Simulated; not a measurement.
Cost and result by functional for the adsorption energy of H on the 1x1 (110) surface of NiAl (cut with top plane Al + Ni), one in a 2x2 cell, started at the site 'hollow Al-Ni-Ni', in the program (plane waves, PAW). Single points on the PBE structure, on one kind of machine; costs are rough ratios of the slab run's core time (references not counted) to the cheapest single point. r2SCAN's cost holds its higher cutoff (500 against 420 eV). Differences are taken against r2SCAN for comparison alone: no measured value is at hand, so the table doesn't rank accuracy.

Host crystal: NiAl, a metal or without a clear band gap (PBE).

Set-up: 33 atoms, 6.3 Å thick at the start under the adsorbate (thin: gaps and levels are the slab's own); mesh 5x4x1; 0.1 eV smearing; dipole correction on; 16 atoms held, the rest relaxed; start symmetry kept, larger cells not searched; no spin (magnetic order not tried), no spin-orbit, no U, no dispersion correction. At the end it is bonded to 2 Ni. In PBE it is, or lies within 0.03 eV of, the lowest of the starts that converged. These notes are the PBE run's. Adsorption energies are against ½ H2(g). A negative adsorption energy means that the adsorbate is more stable on the surface than in its reference.

```csv
functional,relative cost,adsorption energy (eV),less r2SCAN (eV)
RPBE,1,-0.18,0.25
r2SCAN,2,-0.44,0.00
PBE (the relaxed run's value),–,-0.34,0.10
```

The values span 0.25 eV, while the single points' costs differ by a factor of roughly 2. Differences are of unrounded values.

The program is an electronic-structure code.
